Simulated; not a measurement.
## Effect of Ga → Zn on GaAs

Consider GaAs in the wurtzite structure (space group P6_3mc, No. 186; a = 3.9877 Å, c = 6.5760 Å; a cell from a computed database, its experimental status unchecked).

Now apply this change: Zn takes the place of Ga on all its sites; the structure is relaxed again.

All numbers come from DFT with PBEsol, PAW potentials and a 420 eV plane-wave cutoff, no SOC. Γ-centred 15×15×7 mesh, Fermi–Dirac width 0.05 eV, for the changed cell.

```csv
quantity,base,changed,shift
volume per atom,22.64 Å³,20.78 Å³,-1.86 Å³
density,5.30 g/cm³,5.61 g/cm³,+0.303 g/cm³
lattice parameter a,3.988 Å,3.628 Å,-0.360 Å
c/a ratio,1.649,2.010,+0.361
space group,P6_3mc (No. 186),P6_3mc (No. 186),–
shortest interatomic distance,2.447 Å,2.379 Å,-0.068 Å
band gap,0.43 eV,zero,–
```

Whether these cells are dynamically stable was not tested. As relaxed here, ZnAs is a hypothetical phase, not in the database extracts checked. The final runs are not spin-polarised. ZnAs changed shape or symmetry markedly on relaxing and may have left the parent's structure type. This is not the structure that GaAs has at room temperature and ambient pressure.
